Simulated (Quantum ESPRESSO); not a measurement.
Worked example: self-consistent single point of BaS3 (P-42_1m, 8 atoms in the cell) in Quantum ESPRESSO.

Method of the run: PBEsol, PseudoDojo standard norm-conserving (PBESOL) pseudopotentials (plane waves; Quantum ESPRESSO).

```
CELL_PARAMETERS angstrom
      7.09656     0.00000     0.00000
      0.00000     7.09656     0.00000
      0.00000     0.00000     4.30370
ATOMIC_POSITIONS crystal
  Ba 0.50000 0.50000 0.00000
  Ba 0.00000 0.00000 0.00000
  S  0.67788 0.82212 0.47519
  S  0.82212 0.32212 0.52481
  S  0.32212 0.17788 0.47519
  S  0.17788 0.67788 0.52481
  S  0.50000 0.00000 0.21151
  S  0.00000 0.50000 0.78849
```

Reference input (self-consistent single point, DFT, PBEsol, plane waves, PseudoDojo standard norm-conserving (PBESOL) pseudopotentials): ecutwfc = 60 Ry; occupations = fixed; potentials = {Ba: Ba.upf, S: S.upf}; K_POINTS = automatic 3 3 5 0 0 0; nbnd = 30; conv_thr = 1e-10 Ry; mixing_beta = 0.5. This run's input differs from it in these lines:

```diff
@@ -32,3 +32,3 @@
 K_POINTS {automatic}
-3 3 5  0 0 0
+2 2 4  0 0 0
 CELL_PARAMETERS {angstrom}
```

Output (repeated stretches shortened):

```
     Self-consistent Calculation

     iteration #  1     ecut=    60.00 Ry     beta= 0.50

     Threshold (ethr) on eigenvalues was too large:
     Diagonalizing with lowered threshold

     total energy              =    -244.80560140 Ry
     estimated scf accuracy    <       0.21929744 Ry

     iteration #  2     ecut=    60.00 Ry     beta= 0.50

     total energy              =    -244.85052709 Ry
     estimated scf accuracy    <       0.04743772 Ry

     iteration #  3     ecut=    60.00 Ry     beta= 0.50

     total energy              =    -244.85748583 Ry
     estimated scf accuracy    <       0.00518852 Ry

   [... 6 blocks of this kind left out ...]

     iteration # 10     ecut=    60.00 Ry     beta= 0.50

     total energy              =    -244.85927014 Ry
     estimated scf accuracy    <          4.8E-10 Ry

     iteration # 11     ecut=    60.00 Ry     beta= 0.50
     End of self-consistent calculation

     highest occupied, lowest unoccupied level (ev):     6.0612    7.3670

!    total energy              =    -244.85927014 Ry
     estimated scf accuracy    <          1.5E-11 Ry

     convergence has been achieved in  11 iterations

     Forces acting on atoms (cartesian axes, Ry/au):

     atom    1 type  1   force =     0.00000000    0.00000000    0.00000000
     atom    2 type  1   force =     0.00000000    0.00000000    0.00000000
     atom    3 type  2   force =    -0.00546022    0.00546022   -0.00966169
     atom    4 type  2   force =     0.00546022    0.00546022    0.00966169
     atom    5 type  2   force =     0.00546022   -0.00546022   -0.00966169
     atom    6 type  2   force =    -0.00546022   -0.00546022    0.00966169
   [... lines left out ...]

     Total force =     0.032489     Total SCF correction =     0.000003

          total   stress  (Ry/bohr**3)                   (kbar)     P=      -45.36
  -0.00030706   0.00000000   0.00000000          -45.17        0.00        0.00
   0.00000000  -0.00030706   0.00000000            0.00      -45.17        0.00
   0.00000000   0.00000000  -0.00031091            0.00        0.00      -45.74

   JOB DONE.
```

The run converged in 11 iterations. Against the reference run the free energy goes up by 2.9 meV/atom, the pressure moves little (-4.59 to -4.54 GPa), the largest force hardly changes (0.385 to 0.383 eV/Å) and the gap on the mesh hardly changes (1.307 to 1.306 eV).

The starting cell comes from a database of computed structures (which also holds hypothetical and non-ambient phases and stackings), without a prior relaxation at this level. Its lattice was rescaled by a random factor within 2.5 % of one. With a pressure of about -5 GPa the cell is away from its equilibrium volume at this level.

Cost on one core of a shared machine: roughly 90 s.
